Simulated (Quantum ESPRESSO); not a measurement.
# Worked example: self-consistent single point of CrO2 (P4_2/mnm, 6 atoms in the cell) in Quantum ESPRESSO

Method of the run: PBE, PseudoDojo standard norm-conserving (PBE) pseudopotentials (plane waves; Quantum ESPRESSO).

This input was run:

```fortran
&CONTROL
   calculation = 'scf'
   prefix = 'run'
   outdir = './work'
   pseudo_dir = './'
   tprnfor = .true.
   tstress = .true.
/
&SYSTEM
   ibrav = 6
   A = 4.4515180000
   C = 2.9418630000
   nat = 6
   ntyp = 2
   ecutwfc = 95
   occupations = 'smearing'
   smearing = 'fermi-dirac'
   degauss = 0.0073499
   nspin = 2
   starting_magnetization(1) = 0.214
/
&ELECTRONS
   conv_thr = 1e-10
   mixing_beta = 0.3
/
ATOMIC_SPECIES
Cr    51.9961  Cr.upf
O     15.9990  O.upf
ATOMIC_POSITIONS {bohr}
Cr    0.0000000000    0.0000000000    2.7796576831
Cr    4.2060749294    4.2060749294    0.0000000000
O     1.6593806812    1.6593806812    0.0000000000
O     6.7527691777    6.7527691777    0.0000000000
O     2.5466942483    5.8654556106    2.7796576831
O     5.8654556106    2.5466942483    2.7796576831
K_POINTS {automatic}
5 5 7  0 0 0
```

Output (repeated stretches shortened):

```
     G-vector sticks info
     --------------------
     sticks:   dense  smooth     PW     G-vecs:    dense   smooth      PW
     Sum        2145    2145    601                49195    49195    7411

     bravais-lattice index     =            6
     lattice parameter (alat)  =       8.4121  a.u.
     unit-cell volume          =     393.4009 (a.u.)^3
     number of atoms/cell      =            6
     number of atomic types    =            2
     number of electrons       =        52.00
     number of Kohn-Sham states=           31
     kinetic-energy cutoff     =      95.0000  Ry
     charge density cutoff     =     380.0000  Ry
     scf convergence threshold =      1.0E-10
     mixing beta               =       0.3000
     number of iterations used =            8  plain     mixing
     Exchange-correlation= PBE
                           (   1   4   3   4   0   0   0)

     crystal axes: (cart. coord. in units of alat)
               a(1) = (   1.000000   0.000000   0.000000 )
               a(2) = (   0.000000   1.000000   0.000000 )
               a(3) = (   0.000000   0.000000   0.660867 )

     reciprocal axes: (cart. coord. in units 2 pi/alat)
               b(1) = (  1.000000  0.000000  0.000000 )
               b(2) = (  0.000000  1.000000  0.000000 )
               b(3) = (  0.000000  0.000000  1.513163 )

     ./Cr.upf
     Pseudo is Norm-conserving + core correction, Zval = 14.0
     Using radial grid of 1638 points,  6 beta functions with:

     ./O.upf
     Pseudo is Norm-conserving + core correction, Zval =  6.0
     Using radial grid of  936 points,  5 beta functions with:

     atomic species   valence    mass     pseudopotential
     Cr               14.00    51.99610     Cr( 1.00)
     O                 6.00    15.99900     O ( 1.00)

     Starting magnetic structure
     atomic species   magnetization
     Cr              0.214
     O               0.000

     16 Sym. Ops., with inversion, found ( 8 have fractional translation)

   Cartesian axes

     site n.     atom                  positions (alat units)
         1        Cr     tau(   1) = (   0.0000000   0.0000000   0.3304337  )
         2        Cr     tau(   2) = (   0.5000000   0.5000000   0.0000000  )
         3        O      tau(   3) = (   0.1972600   0.1972600   0.0000000  )
         4        O      tau(   4) = (   0.8027400   0.8027400   0.0000000  )
         5        O      tau(   5) = (   0.3027400   0.6972600   0.3304337  )
         6        O      tau(   6) = (   0.6972600   0.3027400   0.3304337  )

     number of k points=    24  Fermi-Dirac smearing, width (Ry)=  0.0073
                       cart. coord. in units 2pi/alat
        k(    1) = (   0.0000000   0.0000000   0.0000000), wk =   0.0057143
        k(    2) = (   0.0000000   0.0000000   0.2161661), wk =   0.0114286
        k(    3) = (   0.0000000   0.0000000   0.4323323), wk =   0.0114286
   [... 21 lines left out ...]

     Dense  grid:    49195 G-vectors     FFT dimensions: (  54,  54,  36)

     Initial potential from superposition of free atoms

     starting charge      51.9971, renormalised to      52.0000

     Self-consistent Calculation

     iteration #  1     ecut=    95.00 Ry     beta= 0.30
     Davidson diagonalization with overlap
     ethr =  1.00E-02,  avg # of iterations =  2.0

     total energy              =    -487.41056501 Ry
     estimated scf accuracy    <       5.04424597 Ry

     total magnetization       =     4.00 Bohr mag/cell
     absolute magnetization    =     4.12 Bohr mag/cell

     iteration #  2     ecut=    95.00 Ry     beta= 0.30
     Davidson diagonalization with overlap
     ethr =  9.70E-03,  avg # of iterations =  3.4

     total energy              =    -488.35891725 Ry
     estimated scf accuracy    <       0.42366272 Ry

     total magnetization       =     4.08 Bohr mag/cell
     absolute magnetization    =     5.08 Bohr mag/cell

     iteration #  3     ecut=    95.00 Ry     beta= 0.30
     Davidson diagonalization with overlap
     ethr =  8.15E-04,  avg # of iterations =  4.4

     total energy              =    -488.52472738 Ry
     estimated scf accuracy    <       0.04834336 Ry

     total magnetization       =     4.00 Bohr mag/cell
     absolute magnetization    =     4.88 Bohr mag/cell

   [... 12 blocks of this kind left out ...]

     iteration # 16     ecut=    95.00 Ry     beta= 0.30
     Davidson diagonalization with overlap
     ethr =  8.57E-12,  avg # of iterations =  4.7

     total energy              =    -488.53862844 Ry
     estimated scf accuracy    <          3.1E-09 Ry

     total magnetization       =     4.00 Bohr mag/cell
     absolute magnetization    =     4.85 Bohr mag/cell

     iteration # 17     ecut=    95.00 Ry     beta= 0.30
     Davidson diagonalization with overlap
     ethr =  5.97E-12,  avg # of iterations =  3.5

     Magnetic moment per site  (integrated on atomic sphere of radius R)
     atom   1 (R=0.177)  charge= 10.5826  magn=  1.7868
     atom   2 (R=0.177)  charge= 10.5826  magn=  1.7868
     atom   3 (R=0.177)  charge=  5.2842  magn= -0.0919
     atom   4 (R=0.177)  charge=  5.2842  magn= -0.0919
     atom   5 (R=0.177)  charge=  5.2842  magn= -0.0919
     atom   6 (R=0.177)  charge=  5.2842  magn= -0.0919

     End of self-consistent calculation

 ------ SPIN UP ------------

          k = 0.0000 0.0000 0.0000 (  6169 PWs)   bands (ev):

   -63.0703 -63.0654 -34.4906 -34.4906 -34.3858 -34.3858 -34.3198 -34.3068
    -9.1014  -7.4507  -7.0220  -7.0220   2.9601   3.6245   4.1801   5.2293
     5.2293   6.6957   6.6957   7.0696   8.8154   8.8319   9.1453   9.2735
     9.2735   9.2830   9.2892   9.2892   9.9005  11.5378  11.5924

          k = 0.0000 0.0000 0.2162 (  6169 PWs)   bands (ev):

   -63.0679 -63.0634 -34.4876 -34.4876 -34.3822 -34.3822 -34.3467 -34.3352
    -8.9168  -7.3950  -7.0642  -7.0642   3.2234   3.8008   4.4087   5.0527
     5.0527   6.4088   7.0537   7.0537   7.6595   8.3050   8.3050   9.1829
     9.4211   9.5217   9.6395  10.1478  10.1478  11.4817  11.8403

   [... 22 blocks of this kind left out ...]

 ------ SPIN DOWN ----------

          k = 0.0000 0.0000 0.0000 (  6169 PWs)   bands (ev):

   -60.6771 -60.6715 -32.2834 -32.2834 -31.9392 -31.9392 -31.7342 -31.7184
    -9.1747  -7.5551  -7.1516  -7.1516   3.3514   4.1630   4.4674   5.6589
     5.6589   6.6215   6.6215   7.0468   8.7202   9.0714   9.0714   9.5232
    11.6189  11.6657  11.9018  11.9018  11.9339  13.1556  13.5890

          k = 0.0000 0.0000 0.2162 (  6169 PWs)   bands (ev):

   -60.6745 -60.6693 -32.2807 -32.2807 -31.9337 -31.9337 -31.7656 -31.7516
    -8.9923  -7.5012  -7.1930  -7.1930   3.5913   4.3081   4.6965   5.4255
     5.4255   6.5144   7.0179   7.0179   7.9796   8.6656   8.6656   9.3502
    11.5661  12.0440  12.0713  12.1565  12.1565  13.4611  13.4671

   [... 22 blocks of this kind left out ...]

     the Fermi energy is    10.4452 ev

!    total energy              =    -488.53862844 Ry
     estimated scf accuracy    <          1.3E-11 Ry
     smearing contrib. (-TS)   =      -0.00403328 Ry
     internal energy E=F+TS    =    -488.53459516 Ry

     The total energy is F=E-TS. E is the sum of the following terms:
     one-electron contribution =    -199.76212901 Ry
     hartree contribution      =     126.26150811 Ry
     xc contribution           =     -85.97811635 Ry
     ewald contribution        =    -329.05585791 Ry

     total magnetization       =     4.00 Bohr mag/cell
     absolute magnetization    =     4.85 Bohr mag/cell

     convergence has been achieved in  17 iterations

     Forces acting on atoms (cartesian axes, Ry/au):

     atom    1 type  1   force =     0.00000000    0.00000000    0.00000000
     atom    2 type  1   force =     0.00000000    0.00000000    0.00000000
     atom    3 type  2   force =    -0.00360595   -0.00360595    0.00000000
     atom    4 type  2   force =     0.00360595    0.00360595    0.00000000
     atom    5 type  2   force =     0.00360595   -0.00360595    0.00000000
     atom    6 type  2   force =    -0.00360595    0.00360595    0.00000000

     Total force =     0.010199     Total SCF correction =     0.000000

          total   stress  (Ry/bohr**3)                   (kbar)     P=      -28.96
  -0.00015596   0.00000000   0.00000000          -22.94        0.00        0.00
   0.00000000  -0.00015596   0.00000000            0.00      -22.94        0.00
   0.00000000   0.00000000  -0.00027866            0.00        0.00      -40.99

   JOB DONE.
```

The run converged in 17 iterations.

The starting cell comes from a database of computed structures (which also holds hypothetical and non-ambient phases and stackings), without a prior relaxation at this level. Its lattice was rescaled by a random factor within 2.5 % of one. The magnetic order is the one reached from the typed start; others were not searched systematically.

Cost on one core of a shared machine: roughly 5 min.
